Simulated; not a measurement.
The reference is Cs$_{2}$AgBiBr$_{6}$ (space group Fm-3m, No. 225; a = 11.187 Å). Axes: x, y, z lie along the cube axes.

Structures relaxed with PBEsol, no spin-orbit coupling.

Base:

Simulated powder pattern, Cu Kα1, λ = 1.54056 Å (kinematic, ideal powder, no thermal factors, no anomalous dispersion; the 8 strongest lines at most, above 2 %, up to 2θ = 90°):

```json
[
 {"2θ (°)": "22.46", "I/Imax (%)": "72", "hkl": "(220)"},
 {"2θ (°)": "27.60", "I/Imax (%)": "33", "hkl": "(222)"},
 {"2θ (°)": "31.97", "I/Imax (%)": "100", "hkl": "(400)"},
 {"2θ (°)": "39.43", "I/Imax (%)": "34", "hkl": "(422)"},
 {"2θ (°)": "45.85", "I/Imax (%)": "72", "hkl": "(440)"},
 {"2θ (°)": "56.98", "I/Imax (%)": "25", "hkl": "(444)"},
 {"2θ (°)": "76.03", "I/Imax (%)": "32", "hkl": "(840)"},
 {"2θ (°)": "84.85", "I/Imax (%)": "25", "hkl": "(844)"}
]
```

After one change:

Simulated powder pattern, Cu Kα1, λ = 1.54056 Å (kinematic, ideal powder, no thermal factors, no anomalous dispersion; the 8 strongest lines at most, above 2 %, up to 2θ = 90°):

| 2θ (°) | I/Imax (%) |
|---|---|
| 22.48 | 73 |
| 22.63 | 36 |
| 27.69 | 50 |
| 31.79 | 52 |
| 32.22 | 100 |
| 45.89 | 74 |
| 46.21 | 36 |
| 57.18 | 38 |

Task: Which of these changes matches the shifts?
A. biaxial strain −3.00 %, plane normal [001], relaxed out of plane
B. biaxial strain −1.50 %, plane normal [001], relaxed out of plane
C. biaxial strain −0.75 %, plane normal [001], relaxed out of plane
D. biaxial strain −2.25 %, plane normal [001], relaxed out of plane

Result: C, biaxial strain −0.75 %, plane normal [001], relaxed out of plane. Its volume per atom is 34.68 Å³ against 35.00 Å³, and its space group is I4/mmm (No. 139).

Whether these cells are dynamically stable was not tested.
